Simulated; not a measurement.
The reference is AlAs in the zinc blende structure (space group F-43m, No. 216).

```yaml
crystal:
  lattice:
    - [0.00000, 2.83713, 2.83713]
    - [2.83713, 0.00000, 2.83713]
    - [2.83713, 2.83713, 0.00000]
  atoms:
    - { symbol: As, position: [0.75000, 0.75000, 0.75000] }
    - { symbol: Al, position: [0.00000, 0.00000, 0.00000] }
```

Cartesian axes are those of the cell as printed.

Computed with Kohn–Sham DFT with the PBEsol functional, run with PAW and 420 eV plane waves, no spin-orbit coupling, earlier PAW set.

The change: a pure shear with ε_xy = ε_yx = -0.0181; the atoms relax in the strained cell.

Task: Predict the stress tensor and what it implies for the stiffness.

Result: Stress of the strained cell less that of the base (GPa, compression positive):
```
   0.04    1.86    0.00
   1.86    0.04    0.00
   0.00    0.00   -0.03
```

Then −Δσ/γ with γ = 2ε = -0.0362 gives secant stiffness values (nonlinear terms included at this strain): C66 ≈ 52 GPa.

As a check, the harmonic strain energy −½ V₀ Δσ:ε is 4.8 meV/atom; the computed energy rise is 4.8 meV/atom.

No phonon test of stability was made.
